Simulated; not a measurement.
## A computed series for Pb: response to strain

Start from Pb in the fcc (Cu type) structure (space group Fm-3m, No. 225; a = 4.9341 Å; relaxed with 0.1 eV smearing). Axes: x, y, z lie along the cube axes.

Strains are applied to the cell and any free atomic positions relax.

Method: PBEsol, PAW, 420 eV (no spin-orbit coupling).

Candidates:
(a) uniaxial strain ε_zz = +0.50 %
(b) uniaxial strain ε_zz = −3.00 %
(c) uniaxial strain ε_zz = −2.50 %

Notes on the quantities. energy relative to the base: free energy F.

Q: Order them by energy relative to the base, lowest first.

A: (a) uniaxial strain ε_zz = +0.50 % (+0.1 meV/atom), (c) uniaxial strain ε_zz = −2.50 % (+3.5 meV/atom), (b) uniaxial strain ε_zz = −3.00 % (+5.1 meV/atom)

Stability against distortions was not tested.
